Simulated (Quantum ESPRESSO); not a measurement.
Quantum ESPRESSO run on Mg₁₄GaBi (P-6m2, 16 atoms in the cell): self-consistent single point.

Method of the run: PBEsol, PseudoDojo standard norm-conserving (PBESOL) pseudopotentials (plane waves; Quantum ESPRESSO).

```
Mg14GaBi
1.0
    6.39574     0.00000     0.00000
   -3.19787     5.53887     0.00000
    0.00000     0.00000    10.33508
Mg Ga Bi
14 1 1
Direct
  0.99920   0.49960   0.00000
  0.50040   0.00080   0.00000
  0.50040   0.49960   0.00000
  0.99943   0.49972   0.50000
  0.50028   0.00057   0.50000
  0.50028   0.49972   0.50000
  0.16877   0.83123   0.24468
  0.66246   0.83123   0.75532
  0.16877   0.33754   0.24468
  0.16877   0.83123   0.75532
  0.66246   0.83123   0.24468
  0.16877   0.33754   0.75532
  0.66667   0.33333   0.25076
  0.66667   0.33333   0.74924
  0.00000   0.00000   0.00000
  0.00000   0.00000   0.50000
```

Reference input (self-consistent single point, DFT, PBEsol, plane waves, PseudoDojo standard norm-conserving (PBESOL) pseudopotentials): ecutwfc = 85 Ry; occupations = smearing; smearing = marzari-vanderbilt; degauss = 0.0073499 Ry; potentials = {Mg: Mg.upf, Ga: Ga.upf, Bi: Bi.upf}; K_POINTS = automatic 3 3 2 0 0 0; conv_thr = 1e-10 Ry; mixing_beta = 0.7. This run's input differs from it in these lines:

```diff
@@ -16,4 +16,4 @@
   occupations = 'smearing'
-  smearing = 'marzari-vanderbilt'
-  degauss = 0.0073499
+  smearing = 'methfessel-paxton'
+  degauss = 0.02205
 /
```

Log, with long lists cut:

```
     Self-consistent Calculation

     iteration #  1     ecut=    85.00 Ry     beta= 0.70

     Threshold (ethr) on eigenvalues was too large:
     Diagonalizing with lowered threshold

     total energy              =   -1976.60245378 Ry
     estimated scf accuracy    <       0.15486336 Ry

     iteration #  2     ecut=    85.00 Ry     beta= 0.70

     total energy              =   -1976.43633421 Ry
     estimated scf accuracy    <       1.90203661 Ry

     iteration #  3     ecut=    85.00 Ry     beta= 0.70

     total energy              =   -1976.64480086 Ry
     estimated scf accuracy    <       0.11914027 Ry

   [... 6 blocks of this kind left out ...]

     iteration # 10     ecut=    85.00 Ry     beta= 0.70

     total energy              =   -1976.66051853 Ry
     estimated scf accuracy    <          1.0E-09 Ry

     iteration # 11     ecut=    85.00 Ry     beta= 0.70
     End of self-consistent calculation

     the Fermi energy is     6.3700 ev

!    total energy              =   -1976.66051853 Ry
     estimated scf accuracy    <          7.3E-11 Ry
     smearing contrib. (-TS)   =      -0.00242512 Ry
     internal energy E=F+TS    =   -1976.65809342 Ry

     convergence has been achieved in  11 iterations

     Forces acting on atoms (cartesian axes, Ry/au):

     atom    1 type  1   force =    -0.00111969   -0.00064645    0.00000000
     atom    2 type  1   force =    -0.00000000    0.00129291   -0.00000000
     atom    3 type  1   force =     0.00111969   -0.00064645    0.00000000
     atom    4 type  1   force =     0.00035845    0.00020695    0.00000000
     atom    5 type  1   force =     0.00000000   -0.00041390    0.00000000
   [... lines left out ...]

     Total force =     0.012842     Total SCF correction =     0.000039

          total   stress  (Ry/bohr**3)                   (kbar)     P=       -9.25
  -0.00003088  -0.00000000  -0.00000000           -4.54       -0.00       -0.00
  -0.00000000  -0.00003088  -0.00000000           -0.00       -4.54       -0.00
   0.00000000   0.00000000  -0.00012686            0.00        0.00      -18.66

   JOB DONE.
```

The run converged in 11 iterations. Against the reference run the free energy drops by 1.8 meV/atom, the pressure stays at -0.92 GPa and the largest force hardly changes (0.127 to 0.128 eV/Å), but the force on Mg atoms 13 and 14 falls from 0.088 to 0.061 eV/Å. The 3×3×2 k-mesh is coarse for a metal, so these shifts belong to this mesh and may differ on a denser one. The full log also holds: “c_bands:  1 eigenvalues not converged”.

The starting cell comes from a database of computed structures (which also holds hypothetical and non-ambient phases and stackings), without a prior relaxation at this level. Spin-orbit coupling is off.

Cost on one core of a shared machine: roughly 10 min.
